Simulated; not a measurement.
A structure of (ZnS)1/(CdS)3 wurtzite (11-20) superlattice on ZnS (ZnS held in this type, which need not be the stable form) off equilibrium:

```yaml
crystal:
  lattice:
    - [6.65977, 0.00000, 0.00000]
    - [0.00000, 6.30568, 0.00000]
    - [0.00000, 0.00000, 8.58919]
  atoms:
    - { symbol: Zn, position: [0.00000, 0.00000, 0.00000] }
    - { symbol: S, position: [0.00000, 0.37600, 0.00000] }
    - { symbol: Zn, position: [0.66667, 0.50000, 0.00000] }
    - { symbol: S, position: [0.66667, 0.87600, 0.00000] }
    - { symbol: Cd, position: [0.50000, 0.00000, 0.24128] }
    - { symbol: S, position: [0.50000, 0.37600, 0.24128] }
    - { symbol: Cd, position: [0.16667, 0.50000, 0.24128] }
    - { symbol: S, position: [0.16667, 0.87600, 0.24128] }
    - { symbol: Cd, position: [0.00000, 0.00000, 0.50000] }
    - { symbol: S, position: [0.00000, 0.37600, 0.50000] }
    - { symbol: Cd, position: [0.66667, 0.50000, 0.50000] }
    - { symbol: S, position: [0.66667, 0.87600, 0.50000] }
    - { symbol: Cd, position: [0.50000, 0.00000, 0.75872] }
    - { symbol: S, position: [0.50000, 0.37600, 0.75872] }
    - { symbol: Cd, position: [0.16667, 0.50000, 0.75872] }
    - { symbol: S, position: [0.16667, 0.87600, 0.75872] }
```

The numbers are results of PBE (plane waves to 420 eV, PAW), not measurements. Scalar-relativistic, without spin–orbit coupling. Its k-point mesh 4×4×3, Fermi–Dirac width 0.01 eV.

**Question.** What forces act on the atoms (eV/Å, in the order given), and what is the pressure?

**Answer.** 
```json
[
 {"atom": "Zn1", "Fx": "0.141", "Fy": "-0.088", "Fz": "0.000"},
 {"atom": "S2", "Fx": "-0.836", "Fy": "-0.716", "Fz": "0.000"},
 {"atom": "Zn3", "Fx": "-0.141", "Fy": "-0.088", "Fz": "0.000"},
 {"atom": "S4", "Fx": "0.836", "Fy": "-0.716", "Fz": "0.000"},
 {"atom": "Cd5", "Fx": "1.031", "Fy": "-0.562", "Fz": "0.402"},
 {"atom": "S6", "Fx": "1.688", "Fy": "0.939", "Fz": "-0.367"},
 {"atom": "Cd7", "Fx": "-1.031", "Fy": "-0.562", "Fz": "0.402"},
 {"atom": "S8", "Fx": "-1.688", "Fy": "0.939", "Fz": "-0.367"},
 {"atom": "Cd9", "Fx": "1.140", "Fy": "-0.662", "Fz": "0.000"},
 {"atom": "S10", "Fx": "1.463", "Fy": "0.714", "Fz": "0.000"},
 {"atom": "Cd11", "Fx": "-1.140", "Fy": "-0.662", "Fz": "0.000"},
 {"atom": "S12", "Fx": "-1.463", "Fy": "0.714", "Fz": "0.000"},
 {"atom": "Cd13", "Fx": "1.031", "Fy": "-0.562", "Fz": "-0.402"},
 {"atom": "S14", "Fx": "1.688", "Fy": "0.939", "Fz": "0.367"},
 {"atom": "Cd15", "Fx": "-1.031", "Fy": "-0.562", "Fz": "-0.402"},
 {"atom": "S16", "Fx": "-1.688", "Fy": "0.939", "Fz": "0.367"}
]
```

Pressure: 7.32 GPa.
